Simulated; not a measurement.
SiO2, pressure series

The parent structure is SiO2 (space group P3_221, No. 154).

```
CELL_PARAMETERS angstrom
      5.02043     0.00000     0.00000
     -2.51021     4.34782     0.00000
      0.00000     0.00000     5.50913
ATOMIC_POSITIONS crystal
  Si 0.00000 0.47644 0.33333
  Si 0.52356 0.52356 0.00000
  Si 0.47644 0.00000 0.66667
  O  0.15850 0.74406 0.53892
  O  0.25594 0.41444 0.20558
  O  0.58556 0.84150 0.87225
  O  0.74406 0.15850 0.46108
  O  0.41444 0.25594 0.79442
  O  0.84150 0.58556 0.12775
```

Cell and atoms are relaxed at each pressure.

Method: PBE, no SOC, earlier PAW set.

Notes on the quantities. band gap: an upper bound: an edge found on the path is not a true extremum; the base alone.

```
variant           band gap  volume per atom  c/a ratio
----------------  --------  ---------------  ---------
base               5.68 eV         13.36 Å³      1.097
pressure −2 GPa    5.47 eV         14.23 Å³          –
pressure −1 GPa    5.58 eV         13.84 Å³      1.094
pressure 0.9 GPa   5.75 eV         13.03 Å³      1.100
pressure 2.1 GPa   5.83 eV         12.64 Å³      1.103
pressure 4.5 GPa   5.98 eV         12.02 Å³      1.110
pressure 9 GPa     6.21 eV         11.19 Å³      1.124
```

Load acts through the strain it causes; cell and atoms are relaxed under it. No phonon test of stability was made. No other phases were tried under pressure.
